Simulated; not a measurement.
**PbO, response to strain**

Take PbO (space group P4/nmm, No. 129; a = 4.0342 Å, c = 4.9937 Å; layered, stacked along the Cartesian z axis) as the base. Axes: x, y, z lie along a, b, c of the conventional cell.

Strains are applied to the cell and any free atomic positions relax.

Method: PBE-D3(BJ), without spin-orbit coupling.

Notes on the quantities. pressure: mean of the normal stresses, compression positive; energy relative to the base: free energy F.

```json
[
 {"change": "base", "pressure": "0.01 GPa", "largest internal atomic displacement": "–", "volume per atom": "20.32 Å³", "energy relative to the base": "0 meV/atom"},
 {"change": "uniaxial strain ε_xx = +0.60 %", "pressure": "-0.28 GPa", "largest internal atomic displacement": "–", "volume per atom": "20.44 Å³", "energy relative to the base": "+0.1 meV/atom"},
 {"change": "uniaxial strain ε_xx = +1.20 %", "pressure": "-0.56 GPa", "largest internal atomic displacement": "0.014 Å", "volume per atom": "20.56 Å³", "energy relative to the base": "+0.6 meV/atom"},
 {"change": "uniaxial strain ε_xx = +1.80 %", "pressure": "-0.82 GPa", "largest internal atomic displacement": "0.020 Å", "volume per atom": "20.68 Å³", "energy relative to the base": "+1.3 meV/atom"},
 {"change": "uniaxial strain ε_xx = +2.40 %", "pressure": "-1.06 GPa", "largest internal atomic displacement": "0.026 Å", "volume per atom": "20.81 Å³", "energy relative to the base": "+2.2 meV/atom"},
 {"change": "uniaxial strain ε_xx = +3.00 %", "pressure": "-1.31 GPa", "largest internal atomic displacement": "0.032 Å", "volume per atom": "20.93 Å³", "energy relative to the base": "+3.5 meV/atom"}
]
```

Whether these cells are dynamically stable was not tested. The program warned that a D3 coordination switch lies within reach, so dispersion energies are less smooth here.
